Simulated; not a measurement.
A calculation on tetragonal perovskite PbTiO3 returned lattice constant a 3.840 Å, lattice parameter c 4.505 Å, equilibrium volume per atom 13.29 Å³/atom.

For reference: lattice constant a 3.88 Å (measured, 0 K, extrapolated to 0 K; as tabulated in Zhang et al. (2017), arXiv:1702.04817); lattice parameter c 4.155 Å (measured, 0 K, extrapolated to 0 K; as tabulated in Zhang et al. (2017), arXiv:1702.04817).

Problem. Which level of theory produced these numbers?
(A) LDA
(B) r²SCAN+SOC
(C) PBEsol
(D) PBE+SOC

Solution. B, r²SCAN+SOC

The others give: LDA 3.855 Å, 4.055 Å, 12.05 Å³/atom; PBEsol 3.860 Å, 4.263 Å, 12.71 Å³/atom; PBE+SOC 3.840 Å, 4.796 Å, 14.14 Å³/atom.

Unless a cell is named, each level is at its own relaxed cell (LDA 12.05, PBE+SOC 14.14, PBEsol 12.70, r²SCAN+SOC 13.29 Å³/atom).

Caveats: the cell is over a tenth larger than the published one: the level's own overestimate first of all, though another phase or state, or a fault of the published cell, is possible (PBE+SOC). The program's density-functional and Hartree–Fock values are scalar-relativistic unless marked +SOC, with PAW data made under PBE.
